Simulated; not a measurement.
## Band offsets of PbTiO3 against SrTiO3

Offsets in eV, PbTiO3 less SrTiO3, by the potential line-up in superlattices of n layers of SrTiO3 and m of PbTiO3; lattices are PBE's; HSE06 edges stand on the PBE line-up; where a layer carries a field, the mean of both interfaces. Materials are held in the type named, stable or not. Perovskites are cubic and untilted by symmetry.

Values marked by level come from PBE (plane waves to 420 eV, PAW); HSE06 (plane waves to 420 eV, PAW). Geometries and values that name no level are of the first. No spin–orbit coupling; the runs are not spin-polarised; with elements this heavy it can move edges by tenths of an eV. HSE06 ran on meshes of its own (5×5×5); its edges and gaps are taken over the mesh and over extra points off it, mostly where PBE has its edges.

| type and plane | in-plane lattice | n/m | interfaces | ΔEv PBE | ΔEc PBE | ΔEv HSE06 | ΔEc HSE06 |
|---|---|---|---|---|---|---|---|
| (1) cubic perovskite (001) | KTaO3 | 5/3 | plain | +0.21 | +0.04 | +0.56 | +0.07 |
| (2) cubic perovskite (001) | KTaO3 | 4/4 | plain | +0.21 | +0.04 | +0.56 | +0.07 |
| (3) cubic perovskite (001) | KTaO3 | 5/5 | plain | +0.21 | +0.04 | +0.56 | +0.07 |
| (4) cubic perovskite (001) | SrTiO3 -2 % | 4/4 | plain | [?] | +0.02 | [?] | +0.05 |
| (5) cubic perovskite (001) | SrTiO3 +1 % | 4/4 | plain | +0.18 | +0.03 | +0.53 | +0.05 |
| (6) cubic perovskite (001) | SrTiO3 +3 % | 4/4 | plain | +0.21 | +0.04 | +0.56 | +0.07 |

### Question
Fill in the missing entries.

### Answer

- (4) cubic perovskite (001), ΔEv PBE: +0.36
- (4) cubic perovskite (001), ΔEv HSE06: +0.76
